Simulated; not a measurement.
Start of a relaxation of PtTe2 on InS (PtTe2 octahedral (1T); facing Te atop S, which symmetry holds and which is mostly a maximum against sliding; InS a predicted or substrate-bound sheet, here free; layers strained to one cell):

```yaml
crystal:
  lattice:
    - [3.87341, 0.00000, 0.00000]
    - [-1.93670, 3.35447, 0.00000]
    - [0.00000, 0.00000, 29.08000]
  atoms:
    - { symbol: S, position: [0.66667, 0.33333, 0.30949] }
    - { symbol: In, position: [0.33333, 0.66667, 0.35041] }
    - { symbol: In, position: [0.33333, 0.66667, 0.44739] }
    - { symbol: S, position: [0.66667, 0.33333, 0.48831] }
    - { symbol: Te, position: [0.66667, 0.33333, 0.59491] }
    - { symbol: Pt, position: [0.33333, 0.66667, 0.64271] }
    - { symbol: Te, position: [0.00000, 0.00000, 0.69051] }
```

Method: PBE+D3(BJ) (plane waves to 420 eV, PAW). No spin–orbit coupling. Its k-point mesh 12×12×1, Fermi–Dirac width 0.05 eV. A dipole correction is on.

Held fixed: the whole cell; free forces relaxed under 0.012 eV/Å.

**Question.** What does it relax into, and how much energy is released?

**Answer.** The energy falls by 0.224 eV, and the end has space group P3m1, which the start had and the run cannot lower; the largest move of an atom within the cell is 0.481 Å (Te7).

```yaml
crystal:
  lattice:
    - [3.87341, 0.00000, 0.00000]
    - [-1.93670, 3.35447, 0.00000]
    - [0.00000, 0.00000, 29.08000]
  atoms:
    - { symbol: S, position: [0.66667, 0.33333, 0.29914] }
    - { symbol: In, position: [0.33333, 0.66667, 0.34014] }
    - { symbol: In, position: [0.33333, 0.66667, 0.43645] }
    - { symbol: S, position: [0.66667, 0.33333, 0.47768] }
    - { symbol: Te, position: [0.66667, 0.33333, 0.60652] }
    - { symbol: Pt, position: [0.33333, 0.66667, 0.65674] }
    - { symbol: Te, position: [0.00000, 0.00000, 0.70706] }
```
